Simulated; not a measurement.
RhGe (P2_13), the program with PBEsol, DFPT electron-phonon coupling, linearised Boltzmann equation. Phonon-limited resistivity 63.7 μΩ·cm at 300 K, 81.5 μΩ·cm at 400 K, Drude plasma energy 1.54 eV.

What temperature coefficient of resistance follows, and how does it compare with 1/T?

(ρ₄₀₀ − ρ₃₀₀)/(100 K × ρ₃₀₀) = 2.79×10⁻³ K⁻¹, against 1/T = 3.33×10⁻³ K⁻¹ for a resistivity proportional to T. It lies lower, but the departure from proportionality is about as small as the resistivity's move with the electron mesh (up to 5 % at 300 K), so no cause can be read from it.

What Drude relaxation time do resistivity and plasma energy imply?

ω_p = 2.34e15 s⁻¹, so τ = 1/(ε₀ ω_p² ρ) = 32.4 fs, a damping ħ/τ of 20.3 meV.

What is the classical skin depth at 1 GHz (nonmagnetic, μ₀ = 1.257×10⁻⁶ H/m)?

δ = √(ρ/(π f μ₀)) = 12700 nm.

A metal at this level (no band gap). Only scattering by harmonic phonons is included (no impurities, grain boundaries, electron-electron scattering or thermal expansion). Spin-orbit coupling and spin polarisation are left out. Few carriers conduct, so the values hang on small band overlaps. Halving the electron mesh (20x20x20) moves the resistivity by up to 5 % at 300 K. Smearing 0.20 eV; phonons on a 3x3x3 q mesh, which this run doesn't test.

Computed structure with no diffraction record at hand here (it may be known, metastable or hypothetical): RhGe (P2_13).
